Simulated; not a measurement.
**A computed series for MgB2: response to strain**

Start from MgB$_{2}$ (space group P6/mmm, No. 191; a = 3.069 Å, c = 3.512 Å; relaxed with 0.1 eV smearing). Axes: x lies along a and z along c of the hexagonal cell.

Strains are applied to the cell and any free atomic positions relax; under biaxial strain the out-of-plane vector relaxes too; under stress the whole cell relaxes.

Method: r2SCAN (PAW; 500 eV plane waves; no spin-orbit coupling).

Notes on the quantities. pressure: mean of the normal stresses, compression positive.

```json
[
 {"case": "base", "pressure": "0.0 GPa", "space group": "P6/mmm (No. 191)", "volume per atom": "9.55 Å³"},
 {"case": "biaxial strain −1.13 %, plane normal [001], relaxed out of plane", "pressure": "3.9 GPa", "space group": "P6/mmm (No. 191)", "volume per atom": "(withheld)"},
 {"case": "biaxial strain +0.42 %, plane normal [001], relaxed out of plane", "pressure": "-1.4 GPa", "space group": "P6/mmm (No. 191)", "volume per atom": "9.62 Å³"},
 {"case": "biaxial strain +4.22 %, plane normal [001], relaxed out of plane", "pressure": "-11.6 GPa", "space group": "P6/mmm (No. 191)", "volume per atom": "10.25 Å³"},
 {"case": "isotropic strain −5.37 %", "pressure": "35.0 GPa", "space group": "P6/mmm (No. 191)", "volume per atom": "8.09 Å³"},
 {"case": "isotropic strain −1.45 %", "pressure": "7.4 GPa", "space group": "P6/mmm (No. 191)", "volume per atom": "9.14 Å³"},
 {"case": "isotropic strain +4.79 %", "pressure": "-17.1 GPa", "space group": "P6/mmm (No. 191)", "volume per atom": "10.99 Å³"},
 {"case": "uniaxial strain ε_xx = −1.09 %", "pressure": "2.0 GPa", "space group": "Cmmm (No. 65)", "volume per atom": "9.44 Å³"},
 {"case": "uniaxial stress, 3 GPa compression along z", "pressure": "–", "space group": "P6/mmm (No. 191)", "volume per atom": "(withheld)"},
 {"case": "uniaxial stress, 5 GPa compression along z", "pressure": "–", "space group": "P6/mmm (No. 191)", "volume per atom": "9.40 Å³"}
]
```

Q: Some entries are withheld; estimate them.

A: 
- biaxial strain −1.13 %, plane normal [001], relaxed out of plane, volume per atom: 9.35 Å³
- uniaxial stress, 3 GPa compression along z, volume per atom: 9.46 Å³

Beyond what the load breaks, stability against distortions was not tested. The final runs are not spin-polarised.
